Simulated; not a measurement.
Take BeS in the zinc blende structure (space group F-43m, No. 216; a = 4.876 Å) as the base. Axes: x, y, z lie along the cube axes.

Calculations: Kohn–Sham DFT with the PBE functional, run with PAW and 420 eV plane waves, without spin-orbit coupling.

Base values:

The band gap is 3.15 eV and the valence-band top at Γ is 0.00, 0.00, 0.00 eV.

One thing is altered: tensor shear ε_xy = +2.00 % (engineering shear γ = 0.0400); the atoms relax in the strained cell.

Problem. Estimate the effect on the band gap.

Solution. The band gap drops by 0.201 eV, from 3.15 eV to 2.94 eV.

Problem. Predict the new stress.

Solution. The stress (xx, yy, zz, yz, xz, xy; compression positive) comes out as (0.14, 0.14, -0.01, 0.00, 0.00, -3.30) GPa.

Problem. Predict the new valence-band top at Γ.

Solution. The valence-band top at Γ (three highest levels, from the VBM) becomes 0.00, -0.16, -0.29 eV (base: 0.00, 0.00, 0.00 eV).

Stability against distortions was not tested.
